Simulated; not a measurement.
# Defect calculation: B on the C site + 1 H in diamond

All values below come from PBE, PAW (plane waves to 420 eV). Cell and caveats: 216-site cell; 2×2×2 shifted k-points; start: the C site; H at the bond centre; finite-size errors of tenths of an eV.

Neighbours after relaxation, in Å: of the B atom: H 1.20, C 1.54, C 1.54, C 1.62, C 1.85; of the H atom: C 1.15, B 1.20, C 1.56, C 1.86, C 1.87.

Formation energies E_f are those of the neutral cell. Chemical conditions: impurity bounded by its compound with the host (Δμ(C) = 0.14 eV, Δμ(B) = -0.16 eV, Δμ(H) = -0.35 eV, bounded by B4C (Cm), CH4 molecule; only phases computed here count, gases as isolated molecules at 0 K). Reference phases: B: alpha boron, C: graphite, H: H2 molecule in a box.

The name describes the start; the neighbours show where the atoms ended.

| charge | moment (μB) | point group | largest move off a lattice site (Å) | E_f, impurity bounded by its compound with the host (eV) |
|---|---|---|---|---|
| 0 | not spin-polarised | Cs | 0.17 | 3.44 |

Point groups are those of the whole cell at tolerances of 0.03 and 0.1 Å ("near" where only the looser one holds); none is given for unsettled states.

No other site or start that was run ended lower by more than 0.1 eV.
